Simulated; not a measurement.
# H on the 1x1 (110) surface of bcc W, one in a 1x1 cell, started at the site 'hollow W-W-W'

All values below come from PBE (plane waves to 420 eV, PAW).

Slab: 5 atoms, 6.6 Å thick at the start under the adsorbate (thin: gaps and levels are the slab's own); k 12x12x1, smearing 0.1 eV, dipole-corrected; 2 atoms held, the rest relaxed; start symmetry kept, larger cells not searched; no spin, no spin-orbit, no U, no dispersion correction. At the end it is bonded to 3 W. In PBE it is, or lies within 0.03 eV of, the lowest of the starts that converged.

```
Quantity                                                                                                               Result
--------------------------------------------------------------------------------------  -------------------------------------
adsorption energy against ½ H2(g)                                                                                    -0.73 eV
work function of the top face                                                                                         4.38 eV
change of the work function                                                                                          -0.43 eV
change of the step from the bottom to the top vacuum level, against the clean slab                                   -0.42 eV
energy released by relaxation                                                                                        0.044 eV
height of the binding atom over the mean of the host atoms within 0.3 Å of the top one                                1.101 Å
nearest host atoms of the binding atom                                                  W at 1.90 Å, W at 3.38 Å, W at 5.80 Å
largest move of a host atom                                                                                            0.07 Å
cost                                                                                                 roughly 100 core-seconds
```

A negative adsorption energy means that the adsorbate is more stable on the surface than in its reference.
